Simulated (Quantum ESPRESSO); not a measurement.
Quantum ESPRESSO 7.5, DFT, PBE, plane waves, PseudoDojo 0.5 standard norm-conserving PBE (local tails restored to the Coulomb form): hBN sheet, 2x2, atoms displaced (B4N4), 8 atoms. Basis and mesh were picked for this test and aren't claimed converged.

```
Property                                                  Value
----------------------------  ---------------------------------
cell                          5.01, 5.01, 30.00 Å; 90, 90, 120°
distance to the nearest atom                     1.21 to 1.44 Å
task                                                        scf
k mesh                                                    3×3×1
ecutwfc                                                   84 Ry
ecutrho                                                  336 Ry
occupations                                               fixed
conv_thr                                               8e-09 Ry
tprnfor                                                    true
tstress                                                   false
k-point pools (-nk)                                           2
diagonalization                                 david (default)
k-points computed                                             5
bands                                                        16
electrons                                                    32
G-vectors of the density                                 457399
FFT grid                                              60×60×360
```

Settings of this run: mixing_mode = TF, mixing_beta = 0.1, mixing_ndim = 8; 8 ranks.

| SCF iteration | band solver's avg # of iterations (first pass) | estimated scf accuracy (Ry) |
|---|---|---|
| 1 | 2.0 | 1.98681957 |
| 2 | 1.0 | 1.55889081 |
| 3 | 2.0 | 0.19016171 |
| 4 | 2.0 | 0.19206685 |
| 5 | 1.0 | 0.20571617 |
| 6 | 2.0 | 0.03338946 |
| 7 | 2.0 | 0.03043770 |
| 8 | 2.0 | 0.01476908 |
| 9 | 3.0 | 0.03520209 |
| 10 | 1.0 | 0.03759087 |
| 11 | 2.0 | 0.01043067 |
| 12 | 2.0 | 0.01977044 |
| 13 | 1.0 | 0.02509381 |
| 14 | 2.0 | 0.00855784 |
| … | … | … |
| 51 | 2.0 | 0.00020777 |
| 52 | 1.0 | 0.00018281 |
| 53 | 1.0 | 0.00015727 |
| 54 | 1.0 | 0.00014693 |
| 55 | 2.0 | 0.00012003 |
| 56 | 1.0 | 0.00010793 |
| 57 | 3.0 | 0.00017020 |
| 58 | 1.0 | 0.00011289 |
| … | … | … |
| 93 | 1.0 | 0.00000028 |
| 94 | 2.4 | 0.00000037 |
| 95 | 1.2 | 0.00000027 |
| 96 | 2.0 | 0.00000025 |
| 97 | 1.0 | 0.00000021 |
| 98 | 1.0 | 0.00000020 |
| 99 | 1.0 | 0.00000019 |
| 100 | 1.0 | 0.00000020 |

It was not converged after the 100 iterations allowed.

Task: Which change of settings makes this cycle converge?

Result: This is not unique; one that fits is mixing_mode = plain (26 SCF iterations), all else kept. The other changes of this size gave: mixing_beta = 0.7 (43); mixing_beta = 1 (43); mixing_mode = local-TF (51); mixing_beta = 0.4 (55); mixing_beta = 0.2 (82). With more settings changed, the fewest of all runs of this system: mixing_mode = plain (default), mixing_beta = 0.7 (default) (13). Counts are of single runs.
